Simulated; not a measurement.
System: interstitial H in BeSe (F-43m) (charge state +1). The step: a concerted move, in which H travels most; the atom moves 1.84 Å along (0.00, -0.25, -0.25) of the unit cell; the moving atom starts with neighbours Be at 1.84; Se at 1.48 Å and ends with Be at 1.84; Se at 1.48 Å. DFT values are from the program (plane-wave PAW, 420 eV unless said) in a cell of 64 host sites, spin-restricted, static, with no finite-size correction. The charge state is imposed; whether it is stable for some Fermi level was not computed. Sites that were not tried may lie lower. For the PBE band: the saddle point's order was not checked, and it lies on a symmetry element of the cell, where a band can be held.

```json
[
 {"Level": "CHGNet universal potential (has no charge state), its own band", "Forward barrier (eV)": "0.53", "Cost of the band or of the saddle's single point": "-"},
 {"Level": "PBE, the Γ point alone, band relaxed", "Forward barrier (eV)": "0.29", "Cost of the band or of the saddle's single point": "very roughly 11 core-minutes"},
 {"Level": "PBE, a 2×2×2 k-point mesh shifted by half a step, same geometries", "Forward barrier (eV)": "0.27", "Cost of the band or of the saddle's single point": "around 3 core-minutes (rough)"},
 {"Level": "r2SCAN at 500 eV, the Γ point alone, same geometries", "Forward barrier (eV)": "0.34", "Cost of the band or of the saddle's single point": "around 80 core-seconds (rough)"}
]
```

The program is a first-principles code.
